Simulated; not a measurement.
Take WSe$_{2}$ (space group P6_3/mmc, No. 194; layered, stacked along the Cartesian z axis) as the base.

```
CELL_PARAMETERS angstrom
      3.27904     0.00000     0.00000
     -1.63952     2.83973     0.00000
      0.00000     0.00000    12.78623
ATOMIC_POSITIONS crystal
  W  0.66667 0.33333 0.75000
  W  0.33333 0.66667 0.25000
  Se 0.66667 0.33333 0.38172
  Se 0.33333 0.66667 0.88172
  Se 0.33333 0.66667 0.61828
  Se 0.66667 0.33333 0.11828
```

Cartesian axes are those of the cell as printed.

The values are results of Kohn–Sham DFT with the PBE-D3(BJ) functional, run with PAW and 420 eV plane waves, no spin-orbit coupling, not measurements.

It is then changed as follows: a pure shear with ε_xz = ε_zx = 0.0067, atoms relaxed at fixed cell.

**Question.** Predict the stress tensor and what it implies for the stiffness.

**Answer.** Stress of the strained cell less that of the base (GPa, compression positive):
```
   0.01    0.00   -0.32
   0.00    0.01    0.00
  -0.32    0.00    0.03
```

Then −Δσ/γ with γ = 2ε = 0.0134 gives relaxed-ion elastic constants: C55 ≈ 24 GPa.

No phonon test of stability was made.
